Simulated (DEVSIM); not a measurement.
Structure: InP n-i-p diode, at 400 K.

| layer (left to right) | material | thickness (μm) | Nd (cm⁻³) | Na (cm⁻³) | τn (s) | τp (s) |
|---|---|---|---|---|---|---|
| 1 | InP | 0.670 | 1.9e17 | - | 2.8e-8 | 2.8e-8 |
| 2 | InP | 46.0 | - | 2e13 | 2.8e-8 | 2.8e-8 |
| 3 | InP | 0.400 | - | 8e17 | 2.8e-8 | 2.8e-8 |

Left contact: ohmic. Right contact: ohmic. Voltage is applied to the left contact. Recombination: SRH at mid-gap, radiative. Mobility is μmin + (μ − μmin)/(1 + (N/Nref)^α).

This is a model device: material constants are rounded textbook-type values typed into the input, and sizes, dopings and lifetimes were drawn at random. Values at 300 K; Nc and Nv go as T^1.5, mobilities as T to minus their exponent, the gap by Varshni's rule with the affinity fixed.

```csv
parameter,InP
gap (eV),1.344
affinity (eV),4.38
permittivity,12.5
Nc (cm⁻³),5.7e17
Nv (cm⁻³),1.1e19
μn (cm²/Vs),5200
μp (cm²/Vs),170
"μn,min",400
"μp,min",10
"Nref,n",3e17
"Nref,p",4.9e17
αn,0.47
αp,0.62
T exponent of μn,2
T exponent of μp,2
B (cm³/s),1.2e-10
Varshni α (eV/K),0.000363
Varshni β (K),162
```

Simulated with DEVSIM: 1D drift-diffusion, Boltzmann statistics, complete ionisation; no tunnelling, impact ionisation, image-force lowering or self-heating.

Give the dark forward current.


```json
[
 {"V (V)": "-0.05", "J (A/cm²)": "-8.9e-6"},
 {"V (V)": "-0.15", "J (A/cm²)": "-8.0e-5"},
 {"V (V)": "-0.25", "J (A/cm²)": "-0.00059"},
 {"V (V)": "-0.35", "J (A/cm²)": "-0.0035"},
 {"V (V)": "-0.40", "J (A/cm²)": "-0.0067"},
 {"V (V)": "-0.50", "J (A/cm²)": "-0.017"},
 {"V (V)": "-0.60", "J (A/cm²)": "-0.035"},
 {"V (V)": "-0.70", "J (A/cm²)": "-0.063"},
 {"V (V)": "-0.80", "J (A/cm²)": "-0.11"},
 {"V (V)": "-0.90", "J (A/cm²)": "-0.17"},
 {"V (V)": "-0.95", "J (A/cm²)": "-0.22"},
 {"V (V)": "-1.05", "J (A/cm²)": "-0.35"},
 {"V (V)": "-1.15", "J (A/cm²)": "-0.55"},
 {"V (V)": "-1.25", "J (A/cm²)": "-0.86"},
 {"V (V)": "-1.35", "J (A/cm²)": "-1.4"},
 {"V (V)": "-1.45", "J (A/cm²)": "-2.2"},
 {"V (V)": "-1.50", "J (A/cm²)": "-2.8"},
 {"V (V)": "-1.60", "J (A/cm²)": "-4.4"},
 {"V (V)": "-1.70", "J (A/cm²)": "-7.0"},
 {"V (V)": "-1.80", "J (A/cm²)": "-11"}
]
```
